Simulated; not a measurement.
Take BeSe in the zinc blende structure (space group F-43m, No. 216; a = 5.129 Å) as the base. Axes: x, y, z lie along the cube axes.

Computed with PBEsol, scalar-relativistic without spin-orbit coupling.

Before the change:

The smallest direct gap comes out as 4.28 eV and the valley order comes out as X along ⟨100⟩ 2.47 eV.

It is then changed as follows: the cell is compressed by 0.50 % along z with no lateral relaxation; the atoms relax in the strained cell.

Question: Estimate the effect on the smallest direct gap, valley order and hole mass.

Answer: The smallest direct gap rises by 0.02 eV, from 4.28 eV to 4.30 eV; the valley order (the lowest conduction-band minima on the path, energy above the VBM, named in the base's zone) becomes X along [001] 2.41 eV; X along [100] 2.45 eV (base: X along ⟨100⟩ 2.47 eV); the hole mass amounts to 0.23 mₑ along z, 0.46 mₑ across (at Γ).

Masses are band curvatures over ±0.01 Å⁻¹ around the edge. No phonon test of stability was made.
